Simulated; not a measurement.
A (111) superlattice of 4 double layers of BeSe and 5 of ZnS (both in the zinc blende type), in-plane lattice that of ZnS; the cell holds Be4Se4Zn5S5. The layers are 11.7 Å (BeSe) and 15.7 Å (ZnS) thick, and the averaged potential energy of an electron has a slope of -1.6 MV/cm × e in BeSe.

These are PBE (plane waves to 420 eV, PAW) values and carry that method's errors. No spin–orbit coupling. Its k-point mesh 9×9×1, Fermi–Dirac width 0.01 eV.

Question: What slope does periodicity ask of ZnS if the potential steps at the two interfaces cancel, and what drop builds up across BeSe?

Answer: The potential must return over a period, so the slope in ZnS is −(-1.6) × 11.7 / 15.7 = +1.2 MV/cm × e if the steps at the two interfaces cancel; the supercell shows +2.0. The steps need not cancel, since one interface has Zn–Se bonds and the other Be–S bonds. The drop across BeSe is 0.19 eV.
